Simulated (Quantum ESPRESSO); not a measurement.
# Quick settings and what they miss: a (100) slab of NaF (cut from a parent of space group no. 225; 8 atoms in the cell)

Self-consistent single point.

```yaml
crystal:
  lattice:
    - [3.23274, 0.00000, 0.00000]
    - [-3.23274, 3.23274, 0.00000]
    - [0.00000, 0.00000, 16.85770]
  atoms:
    - { symbol: F, position: [0.01111, 0.01041, 0.29666] }
    - { symbol: F, position: [0.01109, 0.51349, 0.43259] }
    - { symbol: F, position: [0.98022, 0.99142, 0.56807] }
    - { symbol: F, position: [0.99626, 0.48761, 0.70206] }
    - { symbol: Na, position: [0.01456, 0.00604, 0.43303] }
    - { symbol: Na, position: [0.99360, 0.49537, 0.29751] }
    - { symbol: Na, position: [0.99118, 0.98838, 0.70325] }
    - { symbol: Na, position: [0.00197, 0.50727, 0.56684] }
```

Level of theory: PBE, GBRV 1.5 ultrasoft (PBE) pseudopotentials (plane waves; Quantum ESPRESSO 7.5).

Base settings: ecutwfc = 40 Ry; ecutrho = 200 Ry; occupations = smearing; smearing = marzari-vanderbilt; degauss = 0.019992 Ry; potentials = {F: f_pbe_v1.4.uspp.F.UPF, Na: na_pbe_v1.5.uspp.F.UPF}; K_POINTS = automatic 9 6 1 0 0 0; conv_thr = 1e-11 Ry; mixing_beta = 0.3.

Tight run (finer mesh or higher cutoff; not a proven limit): ecutwfc: 40 Ry → 56 Ry; ecutrho: 200 Ry → 280 Ry; conv_thr: 1e-11 Ry → 7.3e-11 Ry; K_POINTS: automatic 9 6 1 0 0 0 → automatic 13 9 1 0 0 0. It gave top of the valence band (on the code's own zero) -2.43 eV; gap on the k-point mesh 5.57 eV; pressure averaged over the cell with its vacuum 1.96 GPa; largest force (vector length) 0.305 eV/Å.

Quick runs, as changes from the base:
- A: the base itself
- B: ecutwfc: 40 Ry → 32 Ry; ecutrho: 200 Ry → 160 Ry; K_POINTS: automatic 9 6 1 0 0 0 → automatic 2 2 1 0 0 0
- C: ecutwfc: 40 Ry → 24 Ry; ecutrho: 200 Ry → 120 Ry; conv_thr: 1e-11 Ry → 7.3e-05 Ry; K_POINTS: automatic 9 6 1 0 0 0 → automatic 1 1 1 0 0 0
- D: ecutwfc: 40 Ry → 28 Ry; ecutrho: 200 Ry → 140 Ry; conv_thr: 1e-11 Ry → 7.3e-06 Ry; pseudopotentials: {F: f_pbe_v1.4.uspp.F.UPF, Na: na_pbe_v1.5.uspp.F.UPF} → {F: f_lda_v1.4.uspp.F.UPF, Na: na_lda_v1.5.uspp.F.UPF}; K_POINTS: automatic 9 6 1 0 0 0 → automatic 8 8 1 0 0 0 [LDA (PZ)]
- E: ecutwfc: 40 Ry → 28 Ry; ecutrho: 200 Ry → 140 Ry; smearing: marzari-vanderbilt → gaussian; conv_thr: 1e-11 Ry → 7.3e-06 Ry; pseudopotentials: {F: f_pbe_v1.4.uspp.F.UPF, Na: na_pbe_v1.5.uspp.F.UPF} → {F: f_lda_v1.4.uspp.F.UPF, Na: na_lda_v1.5.uspp.F.UPF}; K_POINTS: automatic 9 6 1 0 0 0 → automatic 4 4 1 0 0 0 [LDA (PZ)]
- F: ecutwfc: 40 Ry → 24 Ry; ecutrho: 200 Ry → 120 Ry; K_POINTS: automatic 9 6 1 0 0 0 → automatic 6 6 1 0 0 0

Dashes: time of B, C, E, under 30 s; gap of C, left out as unsure on this mesh or at this smearing; energy of D, E, another energy zero.

Gaps are read on each run's own mesh, which may miss the band edges.

† marks runs with another functional, U, potentials or spin treatment: their distance from the tight run is not a convergence error alone.

The count of work is k-points × plane waves × bands × iterations; it is no time. Core times come from one kind of shared machine and are given to one figure; runs under 30 s give none.

The starting cell comes from a database of computed structures (which also holds hypothetical and non-ambient phases and stackings), without a prior relaxation at this level. The slab is cut from that crystal, and its faces are unrelaxed. Its atoms were displaced at random. Spin polarisation is off, though cut faces can carry moments; a gap of a slab can lie between surface states.

```tsv
run	energy less tight (meV/atom)	largest miss in a force vector (eV/Å)	gap on the mesh less tight (eV)	count of work / tight	core time / tight (rough)
A	3.1	0.003	-0.001	0.21	0.2
B	101.6	0.020	-0.103	0.0081	–
C	1987.0	0.174	–	0.00061	–
D†	–	0.242	0.086	0.035	0.03
E†	–	0.243	0.084	0.010	–
F	1338.8	0.070	-0.260	0.029	0.02
```

Among the runs at the tight run's level, the energy misses run from 3.1 to 1987.0 meV/atom.
